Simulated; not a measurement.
## Response to strain in RuSi

Start from RuSi (space group P2_13, No. 198; a = 4.736 Å). Axes: x, y, z lie along the cube axes.

Strains are applied to the cell and any free atomic positions relax; under biaxial strain the out-of-plane vector relaxes too; under stress the whole cell relaxes.

Method: PBE, PAW, cutoff 420 eV, without spin-orbit coupling.

Notes on the quantities. energy relative to the base: free energy F; pressure: mean of the normal stresses, compression positive.

```csv
variant,band gap,volume per atom,energy relative to the base,pressure
base,0.23 eV,13.28 Å³,0 meV/atom,0.0 GPa
"biaxial strain −4.80 %, plane normal [001], relaxed out of plane",zero,12.86 Å³,+59 meV/atom,10.3 GPa
"biaxial strain +0.44 %, plane normal [110], relaxed out of plane",0.21 eV,13.35 Å³,+0.6 meV/atom,-1.15 GPa
"biaxial strain +1.16 %, plane normal [111], relaxed out of plane",0.21 eV,13.50 Å³,+4.7 meV/atom,-3.20 GPa
"uniaxial stress, 8 GPa compression along x",zero,13.15 Å³,+12 meV/atom,–
```

Beyond what the load breaks, stability against distortions was not tested. All final runs are without spin polarisation. A zero or small gap of RuSi can be the functional's error rather than a property of the material.
